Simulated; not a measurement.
Take SrTiO₃ in the cubic perovskite structure (space group Pm-3m, No. 221; a = 3.936 Å) as the base. Axes: x, y, z lie along the cube axes.

Structures relaxed with PBE (PAW, no spin-orbit coupling).

Base:

Simulated powder pattern, Cu Kα1, λ = 1.54056 Å (kinematic, ideal powder, no thermal factors, no anomalous dispersion; the 14 strongest lines at most, above 2 %, up to 2θ = 90°):

```
2θ (°)  I/Imax (%)    hkl
------  ----------  -----
22.57          3.8  (100)
32.13          100  (110)
39.62           21  (111)
46.08           41  (200)
51.90          2.9  (210)
57.28           38  (211)
67.21           23  (220)
76.46           16  (310)
80.93          6.3  (311)
85.35          7.7  (222)
```

After one change:

Simulated powder pattern, Cu Kα1, λ = 1.54056 Å (kinematic, ideal powder, no thermal factors, no anomalous dispersion; the 14 strongest lines at most, above 2 %, up to 2θ = 90°):

| 2θ (°) | I/Imax (%) |
|---|---|
| 31.55 | 52 |
| 32.02 | 100 |
| 39.29 | 32 |
| 45.22 | 44 |
| 46.60 | 20 |
| 56.48 | 39 |
| 57.37 | 19 |
| 65.87 | 12 |
| 66.95 | 23 |
| 74.87 | 8.4 |
| 75.13 | 8.3 |
| 77.17 | 7.7 |
| 79.47 | 6.6 |
| 84.50 | 12 |

### Question
Which change produced these results?
A) biaxial strain +0.60 %, plane normal [001], relaxed out of plane
B) biaxial strain +1.20 %, plane normal [001], relaxed out of plane
C) biaxial strain +1.80 %, plane normal [001], relaxed out of plane
D) biaxial strain +2.40 %, plane normal [001], relaxed out of plane

### Answer
C, biaxial strain +1.80 %, plane normal [001], relaxed out of plane. Its volume per atom is 12.51 Å³ against 12.20 Å³, and its space group is P4/mmm (No. 123).

Whether these cells are dynamically stable was not tested. The final runs are not spin-polarised. Many cubic perovskites are stable only at high temperature; tilts and polar distortions were not tested.
